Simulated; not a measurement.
Starting geometry of a relaxation of a model of amorphous Si₂₄O₅₁Mo, as a machine-learned potential (CHGNet) left it. It is a model cell: composition and starting density were chosen by hand, and all elements were melted together.

```
MoO51Si24
1.0
   10.45868     0.00000     0.00000
    0.00000    10.45868     0.00000
    0.00000     0.00000    10.45868
Si O Mo
24 51 1
Direct
  0.88724   0.36002   0.12020
  0.05529   0.78036   0.88081
  0.32398   0.47294   0.65179
  0.67892   0.14599   0.62856
  0.69981   0.51227   0.40749
  0.76246   0.11172   0.12625
  0.07016   0.70536   0.23382
  0.11734   0.56862   0.49108
  0.79405   0.61276   0.13863
  0.88987   0.96255   0.60820
  0.59828   0.79020   0.99360
  0.49801   0.00990   0.13079
  0.61751   0.05631   0.89968
  0.95355   0.36947   0.38370
  0.05874   0.12185   0.45911
  0.47013   0.54291   0.89228
  0.01738   0.95490   0.10795
  0.14126   0.21107   0.06252
  0.96690   0.71415   0.68782
  0.21132   0.58591   0.01177
  0.94977   0.19832   0.70316
  0.49253   0.31087   0.46935
  0.13099   0.36129   0.84911
  0.29917   0.16197   0.28942
  0.82196   0.48381   0.05124
  0.74301   0.11865   0.97009
  0.26264   0.56975   0.54409
  0.73741   0.00265   0.57387
  0.19511   0.09999   0.39036
  0.41202   0.36175   0.59037
  0.20821   0.24950   0.92719
  0.98784   0.88220   0.97342
  0.80630   0.23439   0.64919
  0.56264   0.42200   0.89515
  0.82251   0.42369   0.44847
  0.57188   0.42658   0.40467
  0.88513   0.01967   0.15998
  0.98378   0.98469   0.48662
  0.60457   0.84796   0.39158
  0.18671   0.72227   0.93656
  0.09496   0.67841   0.38450
  0.20518   0.40050   0.72086
  0.63387   0.05689   0.19555
  0.07854   0.82159   0.72661
  0.99739   0.27224   0.05509
  0.96229   0.21347   0.37732
  0.37691   0.04598   0.22018
  0.59003   0.19813   0.51605
  0.98991   0.30445   0.80611
  0.96059   0.42576   0.24072
  0.52444   0.81999   0.63532
  0.11314   0.48298   0.94541
  0.68615   0.62357   0.51917
  0.39766   0.25294   0.36376
  0.60001   0.11576   0.75742
  0.72029   0.72221   0.06042
  0.06691   0.19073   0.59915
  0.22467   0.25452   0.18679
  0.35570   0.53535   0.00296
  0.00781   0.59821   0.59970
  0.92612   0.67770   0.18634
  0.12675   0.05817   0.07289
  0.78015   0.25950   0.17318
  0.71335   0.57602   0.26749
  0.08392   0.42286   0.44917
  0.17357   0.61544   0.15971
  0.52518   0.68733   0.90858
  0.85509   0.80589   0.61660
  0.50608   0.85591   0.10354
  0.40057   0.56039   0.75119
  0.93872   0.67657   0.83654
  0.08484   0.85923   0.21118
  0.92770   0.04261   0.73654
  0.64680   0.90223   0.89378
  0.49088   0.08003   0.98887
  0.65460   0.80093   0.53938
```

Method: PBE, scalar-relativistic without spin-orbit coupling (plane waves to 420 eV, PAW). Sampling: the zone centre alone; Fermi-Dirac width 0.02 eV; no spin polarisation. The cell may change its shape at fixed volume.

Neighbours within Si-Si 2.60 Å, Si-O 1.90 Å, Si-Mo 2.74 Å, O-O 1.58 Å, O-Mo 2.42 Å, Mo-Mo 3.04 Å count as bonded. Two cations that share two anions don't count as bonded, nor two that share one unless they lie closer than Si-Si 2.38 Å, Si-Mo 2.66 Å, Mo-Mo 2.95 Å.

What does the relaxation do?

The energy falls by 11 meV/atom in 20 steps, and the largest force component goes from 2.36 to 0.029 eV/Å. The calculation finished and met its thresholds. Stress components of up to 1.4 GPa stay. Mean coordination at one set of cut-offs (metal atoms count anions alone where O, N, F or Cl are present): Si 4.00 to 4.00, O 1.98 to 1.98, Mo 5.00 to 5.00. A later run seeded with moments lost them.

Which 6 atoms move most, and how (Å, apart from the cell's own change and a common shift)?


```tsv
atom	dx	dy	dz
O30	-0.41	-0.07	-0.19
O34	0.30	-0.14	-0.29
Si16	0.24	-0.20	-0.24
O59	0.08	-0.19	-0.32
O39	-0.02	0.33	0.10
O42	-0.10	0.25	0.18
```
